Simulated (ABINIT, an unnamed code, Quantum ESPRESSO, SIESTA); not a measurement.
Code comparison for ZrN (Fm-3m, 2 atoms in the cell)

Self-consistent single point.

```
CELL_PARAMETERS angstrom
      0.00000     2.33992     2.33992
      2.33992     0.00000     2.33992
      2.33992     2.33992     0.00000
ATOMIC_POSITIONS crystal
  Zr 0.50000 0.50000 0.50000
  N  0.00000 0.00000 0.00000
```

Shared settings, as the unnamed code writes them: kpoints.mp_grid.grid = 5 5 5; scf.occupations.method = fermi_dirac; scf.occupations.width = 0.05 eV. Potentials and cutoffs stand in the table.

| code | model | pressure (GPa) | cutoff |
|---|---|---|---|
| ABINIT | PBE, norm-conserving pseudopotentials (PseudoDojo nc-sr-05 PBE standard) | -12.09 | 42 Ha |
| unnamed code | PBE, PAW files | -12.27 | default |
| SIESTA | GGA PBE, numerical atomic orbitals DZP, PseudoDojo PBE standard norm-conserving potentials (rewritten from UPF to PSML) | -9.37 | grid 350 Ry |
| Quantum ESPRESSO | PBE, PseudoDojo standard norm-conserving (PBE) pseudopotentials | -12.08 | 85 Ry |

SIESTA uses small atom-centred bases, whose incompleteness enters pressures, forces and empty levels differently from a plane-wave cutoff. The unnamed code's pressure includes its correction for the finite basis, while the other plane-wave codes print theirs at a fixed set of plane waves. In the pressure, SIESTA (by 2.72) lies more than 1 GPa from the median of the plane-wave programs.

On the base mesh (8 8 8) the same programs gave: the unnamed code pressure -11.99 GPa (-12.34 GPa without the correction); Quantum ESPRESSO pressure -11.81 GPa; ABINIT pressure -11.82 GPa; SIESTA pressure -9.17 GPa.

The starting cell comes from a database of computed structures (which also holds hypothetical and non-ambient phases and stackings), without a prior relaxation at this level. Its lattice was rescaled by a random factor within 2.5 % of one.

Left out of this page: GPAW, Elk and FLEUR (not drawn, or without a comparable value); CP2K (on another mesh).

Keys are those of the unnamed code.
